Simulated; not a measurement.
**SnSe2: response to strain**

Take SnSe2 in the CdI2 type structure (space group P-3m1, No. 164; a = 3.8258 Å, c = 6.2309 Å; layered, stacked along the Cartesian z axis) as the base. Axes: x lies along a and z along c of the hexagonal cell.

Strains are applied to the cell and any free atomic positions relax; under biaxial strain the out-of-plane vector relaxes too; under stress the whole cell relaxes.

Level of theory: r2SCAN+rVV10/PAW, no spin-orbit coupling. Band edges are the extremes found on a 10 × 10 × 6 k-mesh and along the band path, so their positions are known only to about one sampling step.

| change | gap character | band gap | smallest direct gap |
|---|---|---|---|
| base | indirect, K–Γ (71 % along) → k = (0, -1/2, 1/3) in the run's primitive reciprocal basis | 0.94 eV | 1.49 eV |
| biaxial strain +0.13 %, plane normal [001], relaxed out of plane | indirect, K–Γ (71 % along) → k = (0, -1/2, 1/3) in the run's primitive reciprocal basis | 0.93 eV | 1.49 eV |
| biaxial strain +1.02 %, plane normal [001], relaxed out of plane | (withheld) | 0.86 eV | (withheld) |
| biaxial strain +1.53 %, plane normal [001], relaxed out of plane | indirect, K–Γ (79 % along) → k = (0, 0.400, -1/3) in the run's primitive reciprocal basis | 0.82 eV | 1.11 eV |
| biaxial strain +3.73 %, plane normal [001], relaxed out of plane | indirect, K–Γ (86 % along) → Γ | 0.51 eV | 0.52 eV |
| isotropic strain +5.02 % | direct at Γ | (withheld) | – |
| uniaxial stress, 0.5 GPa compression along x | indirect, Γ–M₂ (29 % along) → k = (-1/2, 0, 1/3) in the run's primitive reciprocal basis | 0.92 eV | 1.50 eV |
| uniaxial stress, 2 GPa compression along x | indirect, Γ–M₂ (29 % along) → k = (-1/2, 0, 1/3) in the run's primitive reciprocal basis | 0.80 eV | 1.47 eV |
| tensor shear ε_xy = +1.12 % | indirect, Γ–V₂ (29 % along) → k = (-1/2, -1/2, 1/3) in the run's primitive reciprocal basis | 0.82 eV | 1.50 eV |
| uniaxial stress, 0.5 GPa compression along z | indirect, K–Γ (79 % along) → k = (0, 0.400, 1/3) in the run's primitive reciprocal basis | 0.85 eV | 1.36 eV |

Q: What belongs in the blanks?

A: 
- biaxial strain +1.02 %, plane normal [001], relaxed out of plane, gap character: indirect, K–Γ (79 % along) → L–M (33 % along), which is equivalent to the base's k = (0, -1/2, 1/3)
- biaxial strain +1.02 %, plane normal [001], relaxed out of plane, smallest direct gap: 1.24 eV
- isotropic strain +5.02 %, band gap: 0.84 eV

Beyond what the load breaks, stability against distortions was not tested. k-point labels follow each cell's own Brillouin zone.
